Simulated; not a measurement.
A structure of AlN-ML on AlN-ML (facing atoms over hollows or bridges; AlN-ML a predicted or substrate-bound sheet, here free) off equilibrium:

```
CELL_PARAMETERS angstrom
      3.12142     0.00000     0.00000
     -1.56071     2.70323     0.00000
      0.00000     0.00000    21.55000
ATOMIC_POSITIONS crystal
  Al 0.33333 0.66667 0.41763
  N  0.66667 0.33333 0.41763
  Al 0.50000 0.16667 0.58237
  N  0.83333 0.83333 0.58237
```

The numbers are results of PBE+D3(BJ) (plane waves to 420 eV, PAW), not measurements. Scalar-relativistic, without spin–orbit coupling. Its k-point mesh 12×12×1, Fermi–Dirac width 0.01 eV. A dipole correction is on.

Question: What forces act on the atoms (eV/Å, in the order given)?

Answer: 
| atom | Fx | Fy | Fz |
|---|---|---|---|
| Al1 | 0.023 | 0.006 | 0.175 |
| N2 | -0.022 | -0.070 | -0.031 |
| Al3 | 0.022 | 0.045 | -0.204 |
| N4 | -0.022 | 0.020 | 0.059 |
